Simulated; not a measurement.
```
Sn
1.0
    4.70038     0.00000     0.00000
   -2.35019     4.07065     0.00000
    0.00000     0.00000    57.66751
Sn
30
Direct
  0.00000   0.00000   0.99989
  0.00000   0.00000   0.05017
  0.66667   0.33333   0.06681
  0.66667   0.33333   0.11668
  0.33333   0.66667   0.13332
  0.33333   0.66667   0.18319
  0.00000   0.00000   0.19983
  0.00000   0.00000   0.25011
  0.33333   0.66667   0.26676
  0.33333   0.66667   0.31657
  0.66667   0.33333   0.33323
  0.66667   0.33333   0.38350
  0.33333   0.66667   0.40014
  0.33333   0.66667   0.45001
  0.00000   0.00000   0.46666
  0.00000   0.00000   0.51652
  0.66667   0.33333   0.53317
  0.66667   0.33333   0.58344
  0.00000   0.00000   0.60009
  0.00000   0.00000   0.64991
  0.33333   0.66667   0.66656
  0.33333   0.66667   0.71683
  0.00000   0.00000   0.73348
  0.00000   0.00000   0.78334
  0.66667   0.33333   0.79999
  0.66667   0.33333   0.84986
  0.33333   0.66667   0.86650
  0.33333   0.66667   0.91677
  0.66667   0.33333   0.93343
  0.66667   0.33333   0.98324
```

Level of theory: PBE (plane waves to 420 eV, PAW). Scalar-relativistic, without spin–orbit coupling. Its k-point mesh 12×12×1, Fermi–Dirac width 0.01 eV.

Q: Which polytype is this, and how does it compare with the cubic form?

A: Sn 15R (hcchc), stacking ACBABCBACABACBC, hexagonality 40 %, space group R-3m (a stacking that need not occur in nature); +6.8 meV/atom against 3C, layer spacing over a = 0.8179 (ideal 0.8165).
